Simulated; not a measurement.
MoSi2 under a change: Si → Pb

Take MoSi₂ (space group I4/mmm, No. 139; a = 3.190 Å, c = 7.821 Å) as the base.

Modification: Pb takes the place of Si on all its sites; the structure is relaxed again.

The values are results of PBEsol/PAW, without spin-orbit coupling, not measurements. k-mesh 18×18×18 (Γ-centred); smearing 0.05 eV (Fermi–Dirac), for the changed cell.

```csv
quantity,base,changed,shift
density,6.35 g/cm³,13.13 g/cm³,+6.78 g/cm³
lattice parameter a,3.190 Å,3.638 Å,+0.448 Å
c/a ratio,2.451,2.682,+0.231
space group,I4/mmm (No. 139),I4/mmm (No. 139),–
band gap,zero,zero,–
```

Final structure:

```xyz
3
Lattice="-1.8189 1.8189 4.8789 1.8189 -1.8189 4.8789 1.8189 1.8189 -4.8789" Properties=species:S:1:pos:R:3 pbc="T T T"
Mo     0.0000     0.0000     0.0000
Pb     0.0000     0.0000     3.3752
Pb     0.0000     0.0000     6.3825
```

Whether these cells are dynamically stable was not tested. As relaxed here, MoPb2 is a hypothetical phase, not in the database extracts checked. The final runs are not spin-polarised. MoPb2 has a high density of states at the Fermi level and may be magnetic at this level.
